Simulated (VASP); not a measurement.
GaN: band gap against strain

GaN (wurtzite, P6_3mc, 11.359 Å³/atom and stress up to 0.25 GPa in the relaxed cell, c along z) under a strain ε along a direction in the basal plane (axis x), the other axes held. PBEsol in VASP (plane waves, PAW), 600 eV, 12×12×6 Γ-centred mesh, Gaussian smearing 0.05 eV; ions are relaxed, or left where forces stay under 0.02 eV/Å, within the symmetry of each cell. Gaps are the smallest on the run's k-mesh, which can miss an edge that lies off it, without spin-orbit coupling; in all rows the valence edge lies at Γ and the conduction edge at Γ.

Here s stands for strain and Eg for gap.

| strain (%) | gap (eV) |
|---|---|
| 0.00 | 1.906 |
| 0.50 | 1.865 |
| 1.00 | 1.827 |
| 1.50 | 1.788 |
| 3.00 | ? |

The 4 complete rows are fitted with a straight line, Eg against s. Means: s 0.75000, Eg 1.8465. About the means, the sum of products is -0.098000 and the sum of squares of s is 1.2500; the slope is their ratio. Least squares gives Eg = 1.9053 - 0.07840·s. Residuals (row less fit): 0.0007, -0.0011, 0.0001, 0.0003; standard error 0.0009 (degrees of freedom: 2). Over these rows the gap moves by -7.84 ± 0.08 eV per unit strain.

Predict the withheld Eg at s = 3.00 from the fit, and compare with the calculation.

Eg = 1.9053 - 0.07840 × 3.0 = 1.6701 eV. The calculation gives 1.668 eV, 0.0021 eV below the prediction (0.9 % of the range of Eg in the table). The row lies outside the fitted rows, so this is an extrapolation. From the scatter of the fitted rows alone, a prediction at this place has a standard error of 0.0022 eV, so the miss is 1.0 times that.

Rows are the converged runs of the series near zero and its far end; series whose fitted rows scatter by over a few per cent of the range, as at a crossing or softening among them, aren't shown in this form, nor equations of state whose B0' disagrees with the runs' pressures. Most that stay on the fit to the last digits aren't either.
